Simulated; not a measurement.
# Worked example: self-consistent single point of Cs₂InAgBr₆ (Fm-3m, 10 atoms in the cell) in the unnamed code

Level of theory: HSE06, default PAW files made with PBE (plane waves; the unnamed code).

Input as run:

Unnamed-code input:
```yaml
# Cs2InAgBr6
crystal:
  lattice:
    - [0.00000000, 5.64791700, 5.64791700]
    - [5.64791700, 0.00000000, 5.64791700]
    - [5.64791700, 5.64791700, 0.00000000]
  atoms:
    - { symbol: Cs, position: [0.75000000, 0.75000000, 0.75000000] }
    - { symbol: Cs, position: [0.25000000, 0.25000000, 0.25000000] }
    - { symbol: In, position: [0.00000000, 0.00000000, 0.00000000] }
    - { symbol: Ag, position: [0.50000000, 0.50000000, 0.50000000] }
    - { symbol: Br, position: [0.75600000, 0.24400000, 0.24400000] }
    - { symbol: Br, position: [0.24400000, 0.75600000, 0.75600000] }
    - { symbol: Br, position: [0.24400000, 0.75600000, 0.24400000] }
    - { symbol: Br, position: [0.75600000, 0.24400000, 0.75600000] }
    - { symbol: Br, position: [0.24400000, 0.24400000, 0.75600000] }
    - { symbol: Br, position: [0.75600000, 0.75600000, 0.24400000] }
basis:
  ecutwfc: 420.0
kpoints:
  mp_grid: { grid: [2, 2, 2] }
hamiltonian:
  xc: hse06
  pseudopotentials: { kind: paw }
scf:
  occupations: { method: gaussian, width: 0.05 }
output:
  forces: true
  eigenvalues: true
  stress: true
```

The program printed (abridged):

```
WARN output.stress: scf.convergence.dr2_threshold = 1e-7 eV (the SCF's general default) is looser than the 1e-9 eV advised for a printed stress (1e-10 eV for …
WARN output.stress: scf.exx.energy_threshold = 1e-6 eV is looser than the 1e-7 eV advised for a stress under a hybrid functional (1e-8 eV for each atom of the …
WARN dft: RAYON_NUM_THREADS=1 ignored (pool sized by the plan → 1); use --threads N
Pseudopotentials: kind: paw
Pseudopotential: Cs, paw, valence charge 9
Pseudopotential: In, paw, valence charge 13
Pseudopotential: Ag, paw, valence charge 19
Pseudopotential: Br, paw, valence charge 7
Crystal: 10 atoms, lattice volume = 360.325 Å³
Basis set: ecut = 420 eV, 7119 PW (Γ), exchange–correlation on 108×108×108 points (8 copies of the dense FFT grid, shifted against one another)
Bands: 56, of which v1, the nominal top of the filled ones, is band 46 counted from 1 (45 counted from 0)
Symmetry: 48 space group operations
Space group: Fm-3m (ITA 225), of the structure as read, at distance tolerance 7.1e-5 Å
k-points: 3 of 8
PAW frozen core: Cs, regenerated for the run's functional, and the local potential with it
PAW frozen core: In, regenerated for the run's functional, and the local potential with it
PAW frozen core: Ag, regenerated for the run's functional, and the local potential with it
PAW frozen core: Br, regenerated for the run's functional, and the local potential with it
Initial density: superposition of atomic densities (neutral atoms: chi_scale 0, normalization atom), corrected by the library's trained network
Initial wavefunctions: pseudopotential atomic-orbital guess
Eigensolver: davidson
Functional: x = pbe(κ = 0.804, μ = 0.2195149727645171), c = pbe(β = 0.06672455060314922), warm-up for x = pbe(κ = 0.804, μ = 0.2195149727645171) + 0.25 (exact − pbe) at short range (hse, ω = 0.20786987370883472 Å⁻¹), c = pbe(β = [...]
   [... inner SCF lines left out ...]
SCF 1 stopped early in 5 iterations: F = -41240.458185 eV  dr2 = 2.96e-6
Functional: x = pbe(κ = 0.804, μ = 0.2195149727645171) + 0.25 (exact − pbe) at short range (hse, ω = 0.20786987370883472 Å⁻¹), c = pbe(β = 0.06672455060314922); HSE06 as pw.x's `hse` composes it (authors' and Libxc's form: `xc: wpbeh`)
Exchange kernel: α = 0.2500, screened, ω = 0.2079 Å⁻¹, Wigner–Seitz truncation, v(0) = 1026.6685 eV·Å³, q-mesh 2×2×2, nearest image of the exchange supercell L = 15.97 Å, pair-density grid 30×30×30, without the augmentation charges, whose exchange [...]
SCF 2 stopped early in 8 iterations: F = -41269.509900 eV  dr2 = 1.89e-6
hybrid outer 1: dexx = +3.030e-2 eV, tail = 6.84e-5 eV
Exchange kernel: α = 0.2500, screened, ω = 0.2079 Å⁻¹, Wigner–Seitz truncation, v(0) = 1026.6685 eV·Å³, q-mesh 2×2×2, nearest image of the exchange supercell L = 15.97 Å, pair-density grid 30×30×30, without the augmentation charges, whose exchange [...]
SCF 3 converged in 5 iterations: F = -41269.511067 eV  dr2 = 7.99e-10
hybrid outer 2: dexx = +1.014e-6 eV, tail = 3.42e-8 eV, Δε = 3.16e-3 eV (about 6.70e-5 eV left of the loop's levels), ΔF = 5.13e-3 eV/Å (tail 7.59e-4)
hybrid SCF converged: 2 outer / 13 inner (+5 warm-up), last move |dexx| = 1.01e-6 eV, tail = 3.42e-8 eV
Stability not checked (fock_operator)
Free energy (F): -41269.511067 eV
Frozen-core exchange: fock
Harris-Foulkes:  -41269.511067 eV  (|F-HF|=5.31e-10)
Internal energy: -41269.511067 eV  (E = F + TS)
E sigma→0 (E₀):  -41269.511067 eV
Fermi energy:    2.964131 eV
--- Per-component energies (eV) ---
  E_band       = -900.475069
  E_kinetic    = 1852.611458
  E_local      = -7920.984353  (includes V_loc(G=0)·N_el)
  E_nonlocal   = 934.646675
  E_hartree    = 3215.632873
  E_xc         = -1843.986603
  E_vxc        = -962.338406  (∫ρ·V_xc dr)
  E_exx        = -224.141481  (= α·E_x^exact, valence–valence)
  E_paw        = -31970.934608  (= ΣΔE_a)
  E_vpaw       = -787.393513  (= ΣTr[D̂ρ^β])
  E_aug_tail   = 0.000338  (compensation charges beyond the density's cutoff)
  E_ewald      = -5309.792840
  E_core_change = -2.562525  (= ΣΔE_core)
  E_smearing   = -0.000000  (= −TS)
  E_closure    = -0.000001  (closes the sum)
  Σ components = -41269.511067   (vs F -41269.511067, Δ=0.00e0)
--- Forces (eV/Å), atoms counted from 1 ---
  atom   1  Cs     0.00000000    -0.00000000    -0.00000000
  atom   2  Cs     0.00000000    -0.00000000    -0.00000000
  atom   3  In    -0.00000000     0.00000000     0.00000000
  atom   4  Ag    -0.00000000     0.00000000    -0.00000000
  atom   5  Br    -0.36964642    -0.00000000    -0.00000000
  atom   6  Br     0.36964642     0.00000000    -0.00000000
  atom   7  Br     0.00000000    -0.36964642    -0.00000000
  atom   8  Br    -0.00000000     0.36964642    -0.00000000
  atom   9  Br     0.00000000    -0.00000000    -0.36964642
  atom  10  Br     0.00000000     0.00000000     0.36964642
  max |Σ_I F_I| component: 1.66e-16 eV/Å
--- Stress (GPa, compression-positive) ---
       -1.063562       0.000000      -0.000000
       -0.000000      -1.063562       0.000000
       -0.000000       0.000000      -1.063562
  P = ⅓ Tr σ = -1.0636 GPa (-10.636 kbar)
  The stress holds the Pulay correction. Without it, at fixed plane waves, as pw.x and ABINIT print it: P = -1.1097 GPa
--- Band table (eV) ---
  k-point 0: bands = ["-91.6963", "-53.9325", "-53.9325", "-53.9325", "-18.9540", "-18.9472", "-13.4512", "-13.4512", "-13.0915", "-13.0915", "-13.0915", "-12.5073", "-12.0782", "-12.0782", "-12.0782", "-11.6149", "-11.6149", "-4.8715", "-4.8715", [...]
  k-point 1: bands = ["-91.6963", "-53.9325", "-53.9325", "-53.9325", "-18.9502", "-18.9502", "-13.4550", "-13.4550", "-13.0915", "-13.0915", "-13.0914", "-12.3975", "-12.2189", "-12.0431", "-12.0431", "-11.6524", "-11.6524", "-4.8152", "-4.8152", [...]
  k-point 2: bands = ["-91.6963", "-53.9325", "-53.9325", "-53.9325", "-18.9513", "-18.9490", "-13.4667", "-13.4508", "-13.0915", "-13.0915", "-13.0915", "-12.3860", "-12.0866", "-12.0866", "-12.0834", "-11.7623", "-11.6120", "-4.8116", "-4.8116", [...]
```

The run converged, with 18 iterations in all over 3 SCF loops.

The starting cell comes from a database of computed structures (which also holds hypothetical and non-ambient phases and stackings), without a prior relaxation at this level. Its lattice was rescaled by a random factor within 2.5 % of one. The unnamed code's pressure includes its estimate of the finite-basis (Pulay) stress.

Cost on one core of a shared machine: roughly 60 s.
